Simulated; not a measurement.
**Ca(OH)2, pressure series**

Consider Ca(OH)$_{2}$ (space group P-3m1, No. 164; a = 3.623 Å, c = 5.001 Å; layered).

Cell and atoms are relaxed at each pressure.

Levels (PAW): PBE (420 eV, no spin-orbit coupling); PBEsol (420 eV, without spin-orbit coupling).

The base cell above is that of PBE; each level relaxes its own structures.

| case | band gap, PBE | band gap, PBEsol |
|---|---|---|
| pressure 3 GPa | 4.42 eV | 4.46 eV |
| pressure 7 GPa | 4.70 eV | 4.72 eV |
| pressure 15 GPa | 5.13 eV | 5.12 eV |
| pressure 30 GPa | 5.18 eV | 4.92 eV |
| pressure 50 GPa | 4.73 eV | 4.47 eV |

The two levels differ by at most about 0.27 eV. They disagree on the order of pressure 30 GPa and pressure 15 GPa and of 1 more pair.

Load acts through the strain it causes; cell and atoms are relaxed under it. No phonon test of stability was made. No other phases were tried under pressure. No dispersion term is included, though the crystal is made of layers, chains or molecules, so its spacings can come out too wide.
